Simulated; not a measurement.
We look at the formation energy of V_Pb in Pb (fcc, Fm-3m). Reaction: 31 Pb (fcc) → cell A.

A: a supercell of 32 sites of Pb (fcc, Fm-3m) with one empty Pb site amid 12 Pb; spin state with PBE: run without spin.

Setting: static, neutral cells (PAW) whose structures rest at the PBE+D3(BJ) level. The program runs with its default PAW set. Other levels take these structures. The lattices are those relaxed with PBE+D3(BJ), so at other levels the solids can be strained, which adds to the spread. Larger cells are relaxed from a start prepared with the learned potential CHGNet, on a coarser mesh till forces fall under 0.03 eV/Å, which some starts already meet. A dispersion term was computed only beside PBE (D3(BJ)) and r2SCAN (D4), and is taken off wherever the name lacks it. Spin-orbit coupling is left out. Mesh and cell size may move defect energies by 0.1 eV or more. Cell A has symmetry Pm-3m and got no random move, so less symmetric positions, which may lie lower, weren't tried.

Measured vacancy formation enthalpy: 0.58 eV (as tabulated in arXiv:2112.11585). It comes from high temperatures and an isolated vacancy, so it sets the scale and ranks no level.

**Question.** What do the levels (PBE, LDA, PBEsol, RPBE, r2SCAN) give beside the measured value?

**Answer.** 
```
Level   computed (eV)  computed less measured
------  -------------  ----------------------
PBE              0.36                   -0.22
LDA              0.80                    0.22
PBEsol           0.69                    0.11
RPBE             0.17                   -0.41
r2SCAN           0.39                   -0.19
```

The levels span 0.63 eV, from RPBE (0.17) to LDA (0.80).
